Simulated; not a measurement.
Start of a relaxation of TiS2 on TaS2 (TaS2 trigonal-prismatic (1H); TiS2 octahedral (1T); facing atoms over hollows or bridges; layers strained to one cell):

```yaml
crystal:
  lattice:
    - [3.31285, 0.00000, 0.00000]
    - [-1.65642, 2.86901, 0.00000]
    - [0.00000, 0.00000, 27.10000]
  atoms:
    - { symbol: S, position: [0.66667, 0.33333, 0.33210] }
    - { symbol: Ta, position: [0.33333, 0.66667, 0.39004] }
    - { symbol: S, position: [0.66667, 0.33333, 0.44797] }
    - { symbol: S, position: [0.33333, 0.66667, 0.56236] }
    - { symbol: Ti, position: [0.00000, 0.00000, 0.61513] }
    - { symbol: S, position: [0.66667, 0.33333, 0.66790] }
```

All values below come from PBE+D3(BJ) (plane waves to 420 eV, PAW). No spin–orbit coupling; the runs are not spin-polarised. Its k-point mesh 15×15×1, Fermi–Dirac width 0.05 eV. A dipole correction is on.

Held fixed: the whole cell; free forces relaxed under 0.012 eV/Å.

Problem. What does it relax into, and how much energy is released?

Solution. The energy falls by 0.025 eV, and the end has space group P3m1, which the start had and the run cannot lower; the largest move of an atom within the cell is 0.150 Å (S4).

```yaml
crystal:
  lattice:
    - [3.31285, 0.00000, 0.00000]
    - [-1.65642, 2.86901, 0.00000]
    - [0.00000, 0.00000, 27.10000]
  atoms:
    - { symbol: S, position: [0.66667, 0.33333, 0.33708] }
    - { symbol: Ta, position: [0.33333, 0.66667, 0.39493] }
    - { symbol: S, position: [0.66667, 0.33333, 0.45255] }
    - { symbol: S, position: [0.33333, 0.66667, 0.55681] }
    - { symbol: Ti, position: [0.00000, 0.00000, 0.61015] }
    - { symbol: S, position: [0.66667, 0.33333, 0.66398] }
```
